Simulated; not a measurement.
Amorphous La6Ti14O37

Preparation: random packing, a CHGNet melt and quench, and a DFT relaxation. O atoms were pushed apart under 1.9 Å during the dynamics, to hinder bonds among them. The hot cell started wider than the set density and was brought back towards it in steps. It is the lowest in DFT energy of 2 quenches. It is a model cell: composition and starting density were chosen by hand, and all elements were melted together. No dispersion term was used.

Methods: PBE, scalar-relativistic without spin-orbit coupling; r2SCAN, scalar-relativistic without spin-orbit coupling; HSE06, scalar-relativistic without spin-orbit coupling. Geometry, pressure, stress and energy are those of the PBE run. Its sampling: a 2×2×2 Γ-centred mesh; Fermi-Dirac width 0.02 eV; no spin polarisation. Other functionals are single points at the zone centre (r2SCAN at 500 eV; exact exchange cut at the cell's faces), also without spin polarisation. At PBE the levels at the empty edge of the gap are localised (band-tail or defect states).

| Property | Result |
|---|---|
| Number of atoms in the cell | 57 |
| Density (volume relaxed, without dispersion) | 4.42 g/cm³ |
| Volume per atom | 13.83 Å³ |
| Pressure on a 2×2×2 Γ-centred mesh | 0.02 GPa |
| Largest force and stress component on that mesh (the relaxation ran on the zone centre alone) | 0.10 eV/Å and 0.1 GPa |
| Energy relative to anatase TiO2 + hexagonal La2O3 (lowest mix at this level among the binary oxides computed, not always the ambient phases; crystalline lanthanum titanates are left out, so this is no distance from the stable crystals) | 0.006 eV/atom |
| Level gap on a 2×2×2 Γ-centred mesh (PBE) | 2.94 eV |
| Level gap at the zone centre (PBE) | 2.96 eV |
| Level gap at the zone centre (r2SCAN) | 3.33 eV |
| Level gap at the zone centre (HSE06) | 4.55 eV |

Neighbours within La-La 3.96 Å, La-Ti 3.54 Å, La-O 3.28 Å, Ti-Ti 3.12 Å, Ti-O 2.48 Å, O-O 1.58 Å count as bonded. Two cations that share two anions don't count as bonded, nor two that share one unless they lie closer than La-La 3.85 Å, La-Ti 3.45 Å, Ti-Ti 3.04 Å.

```json
{
  "Mean coordination of La by anions": "8.00 (2 with 7, 2 with 8, 2 with 9)",
  "Mean coordination of Ti by anions": "5.07 (1 with 4, 11 with 5, 2 with 6)",
  "Mean coordination of O": "3.22 (2 with 2, 25 with 3, 10 with 4)",
  "Mean Ti-O bond": "1.944 Å (spread 0.132 Å, 71 counted)",
  "Mean La-O bond": "2.570 Å (spread 0.196 Å, 48 counted)"
}
```

Its density started from a set value of 4.45 g/cm³. Cooling (nominally 240 K/ps over its main leg) ran many orders faster than in experiment, which tends to leave more defects and strain. One small periodic cell is one sample of the glass; other quenches scatter about these values. Volume and shape were free in the relaxation.
